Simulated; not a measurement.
Base system: CuI in the zinc blende structure (space group F-43m, No. 216; a = 6.021 Å). Axes: x, y, z lie along the cube axes.

One thing is altered: strain tensor (xx, yy, zz, yz, xz, xy) = (−0.91, +1.49, −1.68, +0.11, +0.74, +0.13) %, atoms relaxed at fixed cell.

Levels (PAW, earlier PAW set): r2SCAN (500 eV, without spin-orbit coupling); HSE06 (420 eV, without spin-orbit coupling); HSE06+SOC (420 eV, spin-orbit coupling included).

At the geometry relaxed with r2SCAN, these levels gave the following band gaps, in shuffled order: (a) 2.65 eV, (b) 1.67 eV, (c) 2.43 eV.

Match each gap to its level.

(a) HSE06; (b) r2SCAN; (c) HSE06+SOC.

Single points use the geometry relaxed with r2SCAN. Differences between runs with and without spin-orbit coupling are approximate. Spin-orbit coupling, missing from the scalar runs, can matter with I. No phonon test of stability was made. The runs without spin-orbit coupling are not spin-polarised.
